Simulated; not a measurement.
A set of related cells and their work function (top / bottom face where they differ).

Cell A: a slab of Rh (fcc, Fm-3m) cut along (111), 36 atoms, hexagonal cell of 5.42 Å (25.4 Å²), symmetry P3m1 within 0.02 Å, 17.3 Å thick under 17 Å of vacuum, in-plane vectors held at the crystal's; planes from bottom to top: Rh4 × 8 | SiH3; added, foreign or displaced atoms, above the top plane: Si bound to 3 Rh at 2.39 Å; three times H bound to 1 Rh at 1.66 Å; spin state with PBE: run without spin, k-point mesh 8×8×1.
```xyz
36
Lattice="5.4194 0.0000 0.0000 2.7097 4.6933 0.0000 0.0000 0.0000 33.9062" Properties=species:S:1:pos:R:3 pbc="T T T"
Rh     5.4204     1.5639     8.1038
Rh     2.7087     1.5639     8.1038
Rh     6.7743     3.9111     8.1013
Rh     4.0646     3.9122     8.1038
Rh    -0.0009    -0.0005    10.2690
Rh     2.7106    -0.0005    10.2690
Rh     1.3549     2.3477    10.2690
Rh     4.0646     2.3467    10.2715
Rh     1.3549     0.7822    12.4671
Rh     4.0646     0.7824    12.4695
Rh     2.7098     3.1288    12.4695
Rh     5.4193     3.1288    12.4695
Rh     5.4192     1.5646    14.6913
Rh     2.7099     1.5646    14.6913
Rh     6.7743     3.9111    14.6875
Rh     4.0646     3.9109    14.6913
Rh     0.0007     0.0004    16.9052
Rh     2.7090     0.0004    16.9052
Rh     1.3549     2.3459    16.9052
Rh     4.0646     2.3467    16.9139
Rh     1.3549     0.7822    19.1448
Rh     4.0646     0.7847    19.1105
Rh     2.7118     3.1277    19.1105
Rh     5.4173     3.1277    19.1105
Rh     5.4151     1.5669    21.3345
Rh     2.7140     1.5669    21.3345
Rh     6.7743     3.9111    21.2959
Rh     4.0646     3.9062    21.3345
Rh    -0.0314    -0.0181    23.5938
Rh     2.7411    -0.0181    23.5938
Rh     1.3549     2.3830    23.5938
Rh     4.0646     2.3467    23.4807
Si     1.3549     0.7822    25.3628
H      1.3549     2.5195    25.2527
H     -0.1496    -0.0864    25.2527
H      2.8593    -0.0864    25.2527
```

Cell B: a slab of Rh (fcc, Fm-3m) cut along (111), 28 atoms, hexagonal cell of 4.69 Å (19.1 Å²), symmetry P31m within 0.02 Å, 17.8 Å thick under 16 Å of vacuum, in-plane vectors held at the crystal's; planes from bottom to top: Rh3 × 8 | Si | H3; added, foreign or displaced atoms, above the top plane: SiH3 bound through Si to 3 Rh at 2.45 Å; spin state with PBE: run without spin, k-point mesh 11×11×1.
```
CELL_PARAMETERS angstrom
      4.69334     0.00000     0.00000
      2.34667     4.06455     0.00000
      0.00000     0.00000    33.90617
ATOMIC_POSITIONS crystal
  Rh 0.66662 0.33333 0.23754
  Rh 0.00000 0.99975 0.30155
  Rh 0.00000 0.33333 0.36619
  Rh 0.66661 0.33333 0.43182
  Rh 0.00000 0.99976 0.49710
  Rh 0.00000 0.33333 0.56199
  Rh 0.66861 0.33333 0.62717
  Rh 0.00000 0.99456 0.69240
  Rh 0.00000 0.66672 0.23754
  Rh 0.33359 0.33333 0.30155
  Rh 0.33333 0.66667 0.36637
  Rh 0.00000 0.66672 0.43182
  Rh 0.33357 0.33333 0.49710
  Rh 0.33333 0.66667 0.56270
  Rh 0.00000 0.66473 0.62717
  Rh 0.33877 0.33333 0.69240
  Rh 0.33338 0.99995 0.23754
  Rh 0.66641 0.66692 0.30155
  Rh 0.66667 0.00000 0.36637
  Rh 0.33339 0.99995 0.43182
  Rh 0.66643 0.66690 0.49710
  Rh 0.66667 0.00000 0.56270
  Rh 0.33139 0.00194 0.62717
  Rh 0.66123 0.67211 0.69240
  Si 0.00000 0.33333 0.74723
  H  0.69622 0.63711 0.76298
  H  0.00000 0.02955 0.76298
  H  0.30378 0.33333 0.76298
```

Plane-wave PAW calculations with the program, its PAW set soft_1, cutoff 420 eV, 500 eV for r2SCAN. The structures are at rest with PBE, within the held lattices; other levels are single points on them. Neutral cells; Fermi-Dirac smearing of at most 0.10 eV in the solids, energies taken to zero width. The lattices are those relaxed with PBE, so at other levels the solids can be strained, which adds to the spread. Larger cells are relaxed from a start prepared with the learned potential CHGNet, on a coarser mesh till forces fall under 0.03 eV/Å, which some starts already meet. No structure search was made; lower ones may exist. No correction for cell size. The runs are scalar-relativistic, without spin-orbit coupling. A dispersion term ran beside these levels; it doesn't touch the electrons. Vacuum level less Fermi level; the slabs are metallic.

Q: Predict the work function (top / bottom face where they differ) (eV) of each cell with PBE.

A: 
| system | PBE |
|---|---|
| A | 4.66 / 5.15 |
| B | 4.65 / 5.14 |

With PBE the top face's value differs by no more than 0.01 eV between the cells.

Q: How do the other levels compare?

A: 
| system | r2SCAN |
|---|---|
| A | 4.76 / 5.14 |
| B | 4.69 / 5.13 |

With r2SCAN the top face's value of A exceeds that of B by 0.07 eV.
